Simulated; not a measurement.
Step 1 of the relaxation of Ta vacancy + Ti on the Ta site in bcc Ta, charge 0: positions (Å) and forces (eV/Å). Method: PBE, PAW (plane waves to 420 eV). 4×4×4 shifted k-points, no spin polarisation. The relaxation began from host sites. No random moves were made, so the site's symmetry is held.

```
53
Lattice="9.9571 0.0000 0.0000 0.0000 9.9571 0.0000 0.0000 0.0000 9.9571" Properties=species:S:1:pos:R:3:forces:R:3 pbc="T T T"
Ti     1.6595     1.6595     1.6595   -0.0862   -0.0862   -0.0862
Ta     0.0000     0.0000     3.3190   -0.0203   -0.0203    0.4757
Ta     1.6595     1.6595     4.9785   -0.0160   -0.0160   -0.1182
Ta     0.0000     0.0000     6.6381    0.0020    0.0020   -0.4206
Ta     1.6595     1.6595     8.2976   -0.1913   -0.1913    0.2211
Ta     0.0000     3.3190     0.0000   -0.0203    0.4757   -0.0203
Ta     1.6595     4.9785     1.6595   -0.0160   -0.1182   -0.0160
Ta     0.0000     3.3190     3.3190   -0.0352   -0.1372   -0.1372
Ta     1.6595     4.9785     4.9785   -0.0634    0.0059    0.0059
Ta     0.0000     3.3190     6.6381   -0.0035   -0.1131    0.1219
Ta     1.6595     4.9785     8.2976   -0.0080   -0.0134    0.0067
Ta     0.0000     6.6381     0.0000    0.0020   -0.4206    0.0020
Ta     1.6595     8.2976     1.6595   -0.1913    0.2211   -0.1913
Ta     0.0000     6.6381     3.3190   -0.0035    0.1219   -0.1131
Ta     1.6595     8.2976     4.9785   -0.0080    0.0067   -0.0134
Ta     0.0000     6.6381     6.6381    0.0338    0.1083    0.1083
Ta     1.6595     8.2976     8.2976   -0.2029    0.2346    0.2346
Ta     3.3190     0.0000     0.0000    0.4757   -0.0203   -0.0203
Ta     4.9785     1.6595     1.6595   -0.1182   -0.0160   -0.0160
Ta     3.3190     0.0000     3.3190   -0.1372   -0.0352   -0.1372
Ta     4.9785     1.6595     4.9785    0.0059   -0.0634    0.0059
Ta     3.3190     0.0000     6.6381   -0.1131   -0.0035    0.1219
Ta     4.9785     1.6595     8.2976   -0.0134   -0.0080    0.0067
Ta     3.3190     3.3190     0.0000   -0.1372   -0.1372   -0.0352
Ta     4.9785     4.9785     1.6595    0.0059    0.0059   -0.0634
Ta     3.3190     3.3190     3.3190   -0.0841   -0.0841   -0.0841
Ta     4.9785     4.9785     4.9785    0.0149    0.0149    0.0149
Ta     3.3190     3.3190     6.6381   -0.0335   -0.0335    0.0533
Ta     4.9785     4.9785     8.2976   -0.0131   -0.0131    0.0646
Ta     3.3190     6.6381     0.0000   -0.1131    0.1219   -0.0035
Ta     4.9785     8.2976     1.6595   -0.0134    0.0067   -0.0080
Ta     3.3190     6.6381     3.3190   -0.0335    0.0533   -0.0335
Ta     4.9785     8.2976     4.9785   -0.0131    0.0646   -0.0131
Ta     3.3190     6.6381     6.6381   -0.0738    0.0354    0.0354
Ta     4.9785     8.2976     8.2976   -0.0195    0.0142    0.0142
Ta     6.6381     0.0000     0.0000   -0.4206    0.0020    0.0020
Ta     8.2976     1.6595     1.6595    0.2211   -0.1913   -0.1913
Ta     6.6381     0.0000     3.3190    0.1219   -0.0035   -0.1131
Ta     8.2976     1.6595     4.9785    0.0067   -0.0080   -0.0134
Ta     6.6381     0.0000     6.6381    0.1083    0.0338    0.1083
Ta     8.2976     1.6595     8.2976    0.2346   -0.2029    0.2346
Ta     6.6381     3.3190     0.0000    0.1219   -0.1131   -0.0035
Ta     8.2976     4.9785     1.6595    0.0067   -0.0134   -0.0080
Ta     6.6381     3.3190     3.3190    0.0533   -0.0335   -0.0335
Ta     8.2976     4.9785     4.9785    0.0646   -0.0131   -0.0131
Ta     6.6381     3.3190     6.6381    0.0354   -0.0738    0.0354
Ta     8.2976     4.9785     8.2976    0.0142   -0.0195    0.0142
Ta     6.6381     6.6381     0.0000    0.1083    0.1083    0.0338
Ta     8.2976     8.2976     1.6595    0.2346    0.2346   -0.2029
Ta     6.6381     6.6381     3.3190    0.0354    0.0354   -0.0738
Ta     8.2976     8.2976     4.9785    0.0142    0.0142   -0.0195
Ta     6.6381     6.6381     6.6381    0.0328    0.0328    0.0328
Ta     8.2976     8.2976     8.2976    0.2483    0.2483    0.2483
```

The cell's energy here lies 0.59 eV above the relaxed end, reached after 6 steps.
